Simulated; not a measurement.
A junction of GaN and MgO (wurtzite type) with the (10-10) plane, the lattice of GaN, plain interfaces has a valence offset of -2.37 eV and a conduction offset of -0.17 eV (MgO less GaN; cell of 4/4 layers).

Plane-wave PAW runs of the program at 420 eV without spin–orbit coupling: superlattices relaxed at PBE give the line-up of the potential, and HSE06 the edges of the strained bulks, on coarser meshes and at the points of PBE's edges. Conduction edges are the lowest valleys, and lattices are PBE's, which mostly lie over measured ones. Materials are held in the type named, stable or not, and perovskites are cubic and untilted by symmetry.

The pair is picked from cases where an offset moves by 0.05 eV or more; larger jumps than 0.2 eV per 1 % of strain, or 0.6 eV, are left out as doubtful line-ups.

**Question.** How do they change on going to the (11-20) plane (cell of 7/7 layers)?

**Answer.** The valence offset moves by -0.09 eV to -2.46 eV, and the conduction offset moves by -0.10 eV to -0.27 eV.
